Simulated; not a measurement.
## Worked sum: energy of one form of BN over another

Consider the energy of one form of BN over another. The value is E(A) − E(B), in meV per atom.

A: BN (NiAs type, P6₃/mmc, B on the Ni sites and N on the As sites), 4 atoms in the cell; this too is a hypothetical structure built by hand, not one of the known forms of BN (layered, zinc blende, wurtzite). Conventional cell: a = 2.500 Å, b = 2.500 Å, c = 4.022 Å, α = 90.00°, β = 90.00°, γ = 120.00°.

B: BN (rock salt, Fm-3m), 2 atoms in the cell; this is a structure built by hand that this text hasn't matched to a measured one.
```xyz
2
Lattice="0.0000 1.7515 1.7515 1.7515 0.0000 1.7515 1.7515 1.7515 0.0000" Properties=species:S:1:pos:R:3 pbc="T T T"
B      0.0000     0.0000     0.0000
N      1.7515     1.7515     1.7515
```

Setting: static, neutral cells (PAW) whose structures rest at the PBE level. The program runs with its PAW set soft_1. Other levels take these structures. The lattices are those relaxed with PBE, so at other levels the solids can be strained, which adds to the spread. A dispersion term (D3(BJ), or D4 for r2SCAN) was computed beside these levels and is taken off wherever the name lacks it.

Total energies of the cells in eV, at zero smearing width. They compare only within one column; the weights balance every element.

```tsv
cell	atoms	weight	PBE	PBE+D3(BJ)
A: BN (NiAs type)	4	+1	-1077.50035	-1078.40812
B: BN (rock salt)	2	−2	-538.77550	-539.23402
```

PBE: (-1077.50035) − 2 × (-538.77550) = 0.051 eV; dividing by 4 atoms gives 13 meV/atom.

PBE+D3(BJ): (-1078.40812) − 2 × (-539.23402) = 0.060 eV; dividing by 4 atoms gives 15 meV/atom.

What follows from the PBE value: Against the thermal energy at 300 K, k_BT = 25.9 meV, the difference of 12.7 meV per atom is 0.49 k_BT. To turn the order at 1000 K, where k_BT = 86.2 meV, the higher one would need 0.15 k_B per atom more entropy.
